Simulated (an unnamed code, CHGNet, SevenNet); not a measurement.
**Mo2N (I4₁/amd, No. 141, 6 atoms in the cell; start mp-27953): lattice parameter a by level of theory**

No measured value is used here.

| level (code) | value (Å) |
|---|---|
| CHGNet 0.3.0 | 4.316 |
| CHGNet-r²SCAN | 4.416 |
| SevenNet-0 | 4.248 |
| LDA (unnamed code) | 4.191 |
| PBEsol (unnamed code) | 4.214 |

The crystal itself was run without spin with LDA, PBEsol; a magnetic state was not tried in these runs. CHGNet 0.3.0, CHGNet-r²SCAN, SevenNet-0, LDA, PBEsol: the relaxation could not lower the start's symmetry, so the cell can be a saddle point above a distorted one. LDA, PBEsol: the run has no spin polarisation, so it can have missed a magnetic state. The unnamed code's density-functional and Hartree–Fock values are scalar-relativistic unless marked +SOC, with PAW data made under PBE.

Machine-learned potentials (CHGNet 0.3.0, CHGNet-r²SCAN, SevenNet-0) are trained on DFT data: a solid inside that data is no test of them.

A start named mp-… is a Materials Project structure, which need not be a measured phase.

The unnamed code is a quantum-chemistry and plane-wave program.
